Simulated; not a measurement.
## CaF2: response to strain

The parent structure is CaF2 in the fluorite structure (space group Fm-3m, No. 225).

```yaml
crystal:
  lattice:
    - [0.00000, 2.75548, 2.75548]
    - [2.75548, 0.00000, 2.75548]
    - [2.75548, 2.75548, 0.00000]
  atoms:
    - { symbol: Ca, position: [0.00000, 0.00000, 0.00000] }
    - { symbol: F, position: [0.25000, 0.25000, 0.25000] }
    - { symbol: F, position: [0.75000, 0.75000, 0.75000] }
```

Cartesian axes are those of the cell as printed.

Strains are applied to the cell and any free atomic positions relax; under biaxial strain the out-of-plane vector relaxes too.

Method: PBE (PAW, spin-orbit coupling left out).

| change | gap character | electron mass | volume per atom | smallest direct gap |
|---|---|---|---|---|
| base | indirect, X → Γ | 0.55 mₑ (at Γ) | 13.95 Å³ | 7.39 eV |
| biaxial strain −4.89 %, plane normal [001], relaxed out of plane | indirect, X → Γ | 0.58 mₑ (at Γ) | 12.98 Å³ | 7.48 eV |
| biaxial strain −0.29 %, plane normal [001], relaxed out of plane | indirect, X → Γ | 0.55 mₑ (at Γ) | 13.89 Å³ | 7.41 eV |
| biaxial strain +4.95 %, plane normal [001], relaxed out of plane | indirect, M → Γ | 0.55 mₑ (at Γ) | 15.03 Å³ | 6.57 eV |
| biaxial strain +1.17 %, plane normal [110], relaxed out of plane | indirect, T → Γ | 0.55 mₑ (at Γ) | 14.14 Å³ | 7.27 eV |
| biaxial strain +1.74 %, plane normal [111], relaxed out of plane | indirect, F → Γ | 0.55 mₑ (at Γ) | 14.20 Å³ | 7.27 eV |
| biaxial strain +4.53 %, plane normal [111], relaxed out of plane | indirect, F → Γ | ? | ? | ? |
| isotropic strain −5.95 % | indirect, X → Γ | 0.56 mₑ (at Γ) | 11.60 Å³ | 8.56 eV |
| isotropic strain −2.10 % | indirect, X → Γ | 0.55 mₑ (at Γ) | 13.09 Å³ | 7.79 eV |
| uniaxial strain ε_xx = −4.70 % | indirect, M → Γ | 0.56 mₑ (at Γ) | 13.29 Å³ | 7.40 eV |

Task: Fill in the withheld entries from the trend.

Result: 
- biaxial strain +4.53 %, plane normal [111], relaxed out of plane, electron mass: 0.57 mₑ out of plane, 0.54 mₑ in plane (at Γ)
- biaxial strain +4.53 %, plane normal [111], relaxed out of plane, volume per atom: 14.63 Å³
- biaxial strain +4.53 %, plane normal [111], relaxed out of plane, smallest direct gap: 7.08 eV

A biaxial case was relaxed in a doubled cell and then solved in the primitive one. Effective masses come from finite differences of ±0.01 Å⁻¹. Whether these cells are dynamically stable was not tested. Labels are those of the standard path for the cell's own space group.
